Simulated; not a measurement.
# CdGa2Se4: response to strain

Base system: CdGa$_{2}$Se$_{4}$ (space group I-4, No. 82).

```
CELL_PARAMETERS angstrom
     -2.86313     2.86313     5.39049
      2.86313    -2.86313     5.39049
      2.86313     2.86313    -5.39049
ATOMIC_POSITIONS crystal
  Se 0.39539 0.41686 0.53253
  Se 0.58314 0.11567 0.97852
  Se 0.88433 0.86285 0.46747
  Se 0.13715 0.60461 0.02148
  Ga 0.75000 0.25000 0.50000
  Ga 0.50000 0.50000 0.00000
  Cd 0.00000 0.00000 0.00000
```

Cartesian axes are those of the cell as printed.

Strains are applied to the cell and any free atomic positions relax.

Computed with plane-wave PAW DFT at the PBEsol level (unnamed code 420 eV), no spin-orbit coupling.

Notes on the quantities. energy relative to the base: free energy F.

| uniaxial strain ε_zz (%) | energy relative to the base (meV/atom) |
|---|---|
| -3 | 3.9 |
| -2.25 | 2.2 |
| -1.5 | 1.0 |
| -0.75 | ? |
| 0 | 0.0 |

Problem. Fit ΔE = Aε² + Bε³ (ε in %) to the rows shown and predict the withheld row.

Solution. Least squares on the printed values gives A = 0.447 and B = 0.0045 meV/atom (largest residual 0.0 meV/atom); this predicts 0.2 meV/atom, and the run gives 0.2 meV/atom, in agreement.

No phonon test of stability was made.
